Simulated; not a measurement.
**ZrSiO4: strain tensor (xx, yy, zz, yz, xz, xy) = (−0.51, −0.95, +1.11, −0.96, +0.40, +0.64) %**

Start from ZrSiO₄ (space group I4_1/amd, No. 141; a = 6.616 Å, c = 5.977 Å). Axes: x, y, z lie along a, b, c of the conventional cell.

Modification: the symmetric strain tensor [-0.0051 0.0064 0.0040; 0.0064 -0.0095 -0.0095; 0.0040 -0.0095 0.0111]; the atoms relax in the strained cell.

All numbers come from PBEsol/PAW, no SOC. Γ-centred 6×6×6 mesh, Fermi–Dirac width 0.05 eV.

| quantity | base | changed | shift |
|---|---|---|---|
| volume per atom | 10.90 Å³ | 10.86 Å³ | -0.04 Å³ |
| space group | I4_1/amd (No. 141) | P-1 (No. 2) | – |
| shortest interatomic distance | 1.630 Å | 1.628 Å | -0.0029 Å |
| energy relative to the base (free energy F) | 0 meV/atom | +3.9 meV/atom | +3.9 meV/atom |
| band gap (an upper bound: an edge found on the path is not a true extremum; both cells) | 4.71 eV | 4.72 eV | +0.01 eV |
| largest internal atomic displacement | – | 0.013 Å | – |
| stress (xx, yy, zz, yz, xz, xy; compression positive) | – | (1.12, 2.69, -2.77, 2.05, -0.86, -0.59) GPa | – |

Final structure:

```yaml
crystal:
  lattice:
    - [-3.25815, 3.22701, 2.97669]
    - [3.28206, -3.28409, 3.06634]
    - [3.30050, 3.32643, -3.03988]
  atoms:
    - { symbol: O, position: [0.13430, 0.32018, 0.81567] }
    - { symbol: O, position: [0.61570, 0.92982, 0.68433] }
    - { symbol: O, position: [0.24490, 0.92959, 0.31507] }
    - { symbol: O, position: [0.50510, 0.32041, 0.18493] }
    - { symbol: O, position: [0.68095, 0.86492, 0.18558] }
    - { symbol: O, position: [0.06788, 0.75431, 0.68337] }
    - { symbol: O, position: [0.06905, 0.38508, 0.31442] }
    - { symbol: O, position: [0.68212, 0.49569, 0.81663] }
    - { symbol: Si, position: [0.50244, 0.50133, 0.00257] }
    - { symbol: Si, position: [0.24756, 0.74867, 0.49743] }
    - { symbol: Zr, position: [0.74995, 0.24984, 0.50034] }
    - { symbol: Zr, position: [0.00005, 0.00016, 0.99966] }
```

Gaps are Kohn–Sham eigenvalue differences; semilocal functionals usually give less than the measured gap. Whether these cells are dynamically stable was not tested.
